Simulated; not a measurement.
Start from TiSe₂ in the CdI2 type structure (space group P-3m1, No. 164; a = 3.481 Å, c = 5.872 Å; layered, stacked along the Cartesian z axis).

(Cell as relaxed with PBE-D3(BJ).)

Levels (PAW): PBE-D3(BJ) (420 eV, no SOC); r2SCAN+rVV10 (500 eV, no spin-orbit coupling).

Each level relaxes its own structure.

| quantity | PBE-D3(BJ) | r2SCAN+rVV10 |
|---|---|---|
| volume per atom | 20.54 Å³ | ? |
| lattice parameter a | 348.1 pm | ? |
| lattice parameter c | 587.2 pm | ? |
| band gap | zero | ? |

Question: Given the PBE-D3(BJ) results, estimate those of r2SCAN+rVV10.

Answer: 
- volume per atom, r2SCAN+rVV10: 22.02 Å³
- lattice parameter a, r2SCAN+rVV10: 354.3 pm
- lattice parameter c, r2SCAN+rVV10: 607.5 pm
- band gap, r2SCAN+rVV10: zero

PBE-D3(BJ)'s volume per atom lies 1.48 Å³ below r2SCAN+rVV10's (6.7 %); PBE-D3(BJ)'s lattice parameter a lies 6.2 pm below r2SCAN+rVV10's (1.8 %); PBE-D3(BJ)'s lattice parameter c lies 20.36 pm below r2SCAN+rVV10's (3.4 %); the two agree on the band gap. Neither level is exact; r2SCAN+rVV10 is the comparison here, not a measurement.

No phonon test of stability was made. The final runs are not spin-polarised. The zero or small gap of TiSe2 can change with the level of theory.
